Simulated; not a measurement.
## MoSi2, response to strain

Base system: MoSi$_{2}$ (space group I4/mmm, No. 139; a = 3.217 Å, c = 7.875 Å; relaxed with 0.1 eV smearing). Axes: x, y, z lie along a, b, c of the conventional cell.

Strains are applied to the cell and any free atomic positions relax; under biaxial strain the out-of-plane vector relaxes too; under stress the whole cell relaxes.

Method: PBE (PAW; 420 eV plane waves; no SOC).

Candidates:
(a) tensor shear ε_yz = −1.29 %
(b) uniaxial stress, 1 GPa tension along z
(c) isotropic strain −3.12 %
(d) tensor shear ε_yz = +0.98 %
(e) biaxial strain +0.99 %, plane normal [001]

Notes on the quantities. energy relative to the base: free energy F.

Q: Order them by energy relative to the base, lowest first.

A: (b) uniaxial stress, 1 GPa tension along z (+0.1 meV/atom), (d) tensor shear ε_yz = +0.98 % (+3.1 meV/atom), (e) biaxial strain +0.99 %, plane normal [001] (+3.8 meV/atom), (a) tensor shear ε_yz = −1.29 % (+5.5 meV/atom), (c) isotropic strain −3.12 % (+85 meV/atom)

Beyond what the load breaks, stability against distortions was not tested. All final runs are without spin polarisation.
